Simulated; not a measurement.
# Step by step: formation energy of Be4H (P-3m1) from the elements

Subject: the formation energy of Be4H (P-3m1) from the elements. Reaction: 4 Be (hcp) + 1/2 H2 (gas) → Be4H (P-3m1). The sign is products less reactants. The value is per atom of the solid.

Be4H (P-3m1), 5 atoms in the cell; this is a structure built by hand that this text hasn't matched to a measured one. Conventional cell: a = b = 2.184 Å, c = 8.375 Å, α = β = 90.00°, γ = 120.00°.

Setting: static, neutral cells (PAW) whose structures rest at the PBE+D3(BJ) level. The program runs with its default PAW set. Other levels take these structures. The lattices are those relaxed with PBE+D3(BJ), so at other levels the solids can be strained, which adds to the spread.

Total energies of the cells in eV, at zero smearing width. They compare only within one column; the weights balance every element.

| cell | atoms | weight | r2SCAN+D4 | PBEsol |
|---|---|---|---|---|
| Be4H (P-3m1) | 5 | +2 | -388.13667 | -375.82907 |
| Be (hcp) | 2 | −4 | -186.74548 | -180.68440 |
| H2 (gas) | 2 | −1 | -31.89039 | -31.21753 |

r2SCAN+D4: 2 × (-388.13667) − 4 × (-186.74548) − (-31.89039) = 2.599 eV; dividing by 10 atoms gives 0.26 eV/atom.

PBEsol: 2 × (-375.82907) − 4 × (-180.68440) − (-31.21753) = 2.297 eV; dividing by 10 atoms gives 0.23 eV/atom.

What follows from the r2SCAN+D4 value: A formula unit of Be4H has 5 atoms, so it forms with 0.2599 × 5 = 1.300 eV, or 125.4 kJ/mol at 96.485 kJ/mol per eV.
